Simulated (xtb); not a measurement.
xtb 6.7.1, GFN2-xTB: C[Si](C)(c1sc(F)c2c1OCCO2)c1sc(C(F)(F)F)c2c1OCCO2, 40 atoms. The geometry is a generated start, not checked to be a minimum at this level.

```yaml
run_flags: --grad
method: GFN2-xTB
"--acc": 1 (default)
"--etemp (K)": 300 (default)
basis_functions: 136
valence_electrons: 142
```

One run each on 1 thread. Values of broydamp tried: 0.02, 0.05, 0.1, 0.2, 0.4 (default), 0.6, 0.8, 1.

Problem. Predict the course of the SCC iterations along this series.

Solution. Fewest SCC iterations, within one of each other: 0.2 with 15, 0.4 (default) with 15, 0.6 with 15, 0.8 with 15, 1 with 16. The count rises to 24 at 0.02. All converge to one solution.

| broydamp | SCC iterations | end |
|---|---|---|
| 0.02 | 24 | same solution |
| 0.05 | 21 | same solution |
| 0.1 | 18 | same solution |
| 0.2 | 15 | same solution |
| 0.4 (default) | 15 | same solution |
| 0.6 | 15 | same solution |
| 0.8 | 15 | same solution |
| 1 | 16 | same solution |
